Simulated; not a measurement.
## A short convergence ladder for PbI2 (P3m1, 3 atoms in the cell)

```xyz
3
Lattice="2.2914 -3.9688 0.0000 2.2914 3.9688 0.0000 0.0000 0.0000 7.0149" Properties=species:S:1:pos:R:3 pbc="T T T"
Pb     0.0000     0.0000     0.0500
I      2.2914     1.3229     1.8800
I      2.2914    -1.3229     5.1349
```

Base method: PBE (plane waves, PAW).

Base settings: basis.ecutwfc = 30.9 Ry; kpoints.mp_grid.grid = 6 6 4; hamiltonian.xc = pbe; hamiltonian.pseudopotentials = {kind: paw} (the program's default PAW files); scf.occupations.method = fermi_dirac; scf.occupations.width = 0.0007 Ry.

**The width of Fermi-Dirac smearing**

The mesh stays at the base's, so the ladder's end is converged at best in this setting alone.

Only quantities that move along the ladder and can be compared are tabulated.

| scf.occupations.width | free energy less the last step's (meV/atom) | pressure (GPa) | largest difference of a force vector from the last step's (eV/Å) |
|---|---|---|---|
| 0.0735 Ry | -498.57 | 3.32 | 0.534 |
| 0.0367 Ry | -34.34 | 1.31 | 0.066 |
| 0.0147 Ry | -0.09 | 1.07 | 0.000 |
| 0.0073 Ry | 0.00 | 1.07 | 0.000 |
| 0.0015 Ry | 0.00 | 1.07 | 0.000 |

Widest scf.occupations.width that holds the pressure within 1 GPa of the last step, with all finer ones: 0.0367 Ry; the step before is off by 2.3 GPa.

Widest scf.occupations.width that holds the forces within 0.005 eV/Å of the last step, with all finer ones: 0.0147 Ry; the step before is off by 0.066 eV/Å.

Widest scf.occupations.width that holds the free energy within 0.5 meV/atom of the last step, with all finer ones: 0.0147 Ry; the step before is off by 34 meV/atom.

On the base run: the starting cell has typed, rounded lattice constants, without a prior relaxation at this level. Its lattice was rescaled by up to half a per cent. One atom was moved a little off its site on purpose. The program's pressure includes its estimate of the finite-basis (Pulay) stress.

Keys are those of the program.
